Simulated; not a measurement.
**Worked sum: formation energy of SiN (P6₃/mmc) from the elements**

Consider the formation energy of SiN (P6₃/mmc) from the elements. Reaction: Si (diamond) + 1/2 N2 (gas) → SiN (P6₃/mmc). Negative: the products are lower in energy. The value is per atom of the solid.

SiN (P6₃/mmc), 8 atoms in the cell; this is a structure built by hand that this text hasn't matched to a measured one. Conventional cell: a = b = 2.8884 Å, c = 12.7446 Å, α = β = 90.00°, γ = 120.00°.

The program with PAW potentials; structures come from PBE+D3(BJ) relaxations, nuclei static, no net charge. The program runs with its default PAW set. Other levels take these structures. The lattices are those relaxed with PBE+D3(BJ), so at other levels the solids can be strained. A dispersion term (D3(BJ), or D4 for r2SCAN) was computed beside these levels and is taken off wherever the name lacks it.

Total energies of the cells in eV, at zero smearing width. They compare only within one column; the weights balance every element.

| cell | atoms | weight | r2SCAN |
|---|---|---|---|
| SiN (P6₃/mmc) | 8 | +1 | -4102.02995 |
| Si (diamond) | 2 | −2 | -1278.13086 |
| N2 (gas) | 2 | −2 | -769.61785 |

r2SCAN: (-4102.02995) − 2 × (-1278.13086) − 2 × (-769.61785) = -6.533 eV; dividing by 8 atoms gives -0.82 eV/atom.

What follows from the r2SCAN value: A formula unit of SiN has 2 atoms, so it forms with -0.8166 × 2 = -1.633 eV, or -157.6 kJ/mol at 96.485 kJ/mol per eV.
